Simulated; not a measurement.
# AlP with two functionals, uniaxial stress, 8 GPa tension along x

The reference is AlP in the zinc blende structure (space group F-43m, No. 216; a = 5.5073 Å). Axes: x, y, z lie along the cube axes.

(Cell as relaxed with PBE.)

Levels (PAW, earlier PAW set): PBE (420 eV, no spin-orbit coupling); PBEsol (420 eV, no spin-orbit coupling).

Each level relaxes its own structure.

| base | PBE | PBEsol |
|---|---|---|
| volume per atom | 20.88 Å³ | 20.46 Å³ |
| lattice parameter a | 5.507 Å | 5.470 Å |
| band gap | 1.63 eV | 1.45 eV |

One thing is altered: uniaxial stress, 8 GPa tension along x; all other stress components relax to zero.

| quantity | PBE | PBEsol |
|---|---|---|
| strain response (xx, yy, zz) | (+8.10, −2.33, −2.33) % | (withheld) |
| band gap | 1.34 eV | (withheld) |

Q: Given the PBE results, estimate those of PBEsol.

A: 
- strain response (xx, yy, zz), PBEsol: (+8.16, −2.47, −2.47) %
- band gap, PBEsol: 1.15 eV

PBE's band gap lies 0.19 eV above PBEsol's. Neither level is exact; PBEsol is the comparison here, not a measurement.

Beyond what the load breaks, stability against distortions was not tested.
